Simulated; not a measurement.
```
CELL_PARAMETERS angstrom
      0.00000     4.45982     4.45982
      4.45093     0.00000     4.45982
      4.45093     4.45982     0.00000
ATOMIC_POSITIONS crystal
  Al 0.99972 0.00028 0.99972
  Ga 0.99992 0.00008 0.50008
  Ga 0.00000 0.50000 0.00000
  Al 0.99972 0.49972 0.50028
  Al 0.50028 0.00028 0.99972
  Al 0.50000 0.00000 0.50000
  Ga 0.50008 0.49992 0.99992
  Al 0.50028 0.49972 0.50028
  N  0.13085 0.11928 0.11901
  N  0.12777 0.12800 0.62800
  N  0.11901 0.63085 0.13085
  N  0.13085 0.61901 0.61928
  N  0.62800 0.11622 0.12777
  N  0.61622 0.12800 0.62800
  N  0.61928 0.63085 0.13085
  N  0.62800 0.62777 0.61622
```

The mixing enthalpy is taken against the end members in the zinc blende type (which need not be the stable form of AlN and GaN), relaxed in the same cell and mesh.

Calculation: PBE (plane waves to 420 eV, PAW). Scalar-relativistic, without spin–orbit coupling; PBE gaps are too small against experiment. Its k-point mesh 4×4×4, Fermi–Dirac width 0.01 eV.

Give the composition and order of this alloy cell, and its volume, bond lengths, mixing enthalpy and gap.

A 16-atom cell of (Al,Ga)N started in the zinc blende structure, site fractions Al 0.625, Ga 0.375, short-range order -0.24 in the first shell of the mixed sites (0 is random, a negative value favours unlike neighbours), space group I-4m2 at the end, an ordered arrangement that its symmetry holds.
The volume per atom is 11.07 Å³. The Al–N bonds is 1.909 Å on average, from 1.902 to 1.916 (20) and the Ga–N bonds comes out as 1.965 Å on average, from 1.960 to 1.975 (12). The mixing enthalpy per site of the mixed sublattice is 5 meV, the departure of the mean lattice parameter from Vegard's line comes out as under 0.15 %, inside the noise of the relaxations and the PBE gap over the mesh and listed points off it is 2.92 eV.
